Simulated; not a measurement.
Start of a relaxation of SnS2 on SnS2 (SnS2 octahedral (1T); facing S atop S, which symmetry holds and which is mostly a maximum against sliding):

```
CELL_PARAMETERS angstrom
      3.66429     0.00000     0.00000
     -1.83214     3.17337     0.00000
      0.00000     0.00000    27.02000
ATOMIC_POSITIONS crystal
  S  0.66667 0.33333 0.33309
  Sn 0.00000 0.00000 0.38786
  S  0.33333 0.66667 0.44264
  S  0.33333 0.66667 0.55736
  Sn 0.66667 0.33333 0.61214
  S  0.00000 0.00000 0.66691
```

Method: PBE (plane waves to 420 eV, PAW). Spin–orbit coupling is left out. Its k-point mesh 9×9×1, Fermi–Dirac width 0.01 eV. A dipole correction is on.

Without a dispersion term the force test is met over a range of spacings. Held fixed: the whole cell; free forces relaxed under 0.012 eV/Å.

### Question
What does it relax into, and how much energy is released?

### Answer
The energy falls by 0.184 eV, and the end has space group P-3m1, which the start had and the run cannot lower; the largest move of an atom within the cell is 0.722 Å (S6).

```
CELL_PARAMETERS angstrom
      3.66429     0.00000     0.00000
     -1.83214     3.17337     0.00000
      0.00000     0.00000    27.02000
ATOMIC_POSITIONS crystal
  S  0.66667 0.33333 0.30638
  Sn 0.00000 0.00000 0.36157
  S  0.33333 0.66667 0.41676
  S  0.33333 0.66667 0.58324
  Sn 0.66667 0.33333 0.63843
  S  0.00000 0.00000 0.69362
```
